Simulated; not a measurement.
Phonon-limited resistivity of HfRh3 (Pm-3m) against temperature in μΩ·cm, PBEsol, DFPT electron-phonon coupling, linearised Boltzmann equation, harmonic crystal at a fixed cell.

```
T         ρ
-----  ----
50 K   0.40
77 K   1.42
100 K   2.5
150 K   [?]
200 K   7.1
250 K   9.2
273 K  10.1
300 K  11.2
350 K   [?]
400 K  15.3
500 K   [?]
600 K    23
800 K    31
```

Q: What belongs in the gaps?

A: 
- 150 K, ρ: 4.8
- 350 K, ρ: 13.3
- 500 K, ρ: 19.3

A metal at this level (no band gap). Only scattering by harmonic phonons is included (no impurities, grain boundaries, electron-electron scattering or thermal expansion). Spin-orbit coupling is left out, which matters with elements this heavy. The run warned that the eigensolver left some states short of its tolerance. Halving the electron mesh (24x24x24) moves the resistivity by up to 6 %. Smearing 0.20 eV; phonons on a 4x4x4 q mesh, which this run doesn't test and which matters most at low temperature.

Formula and space group known from diffraction (Crystallography Open Database), not checked to be the room-temperature form: HfRh3 (Pm-3m).
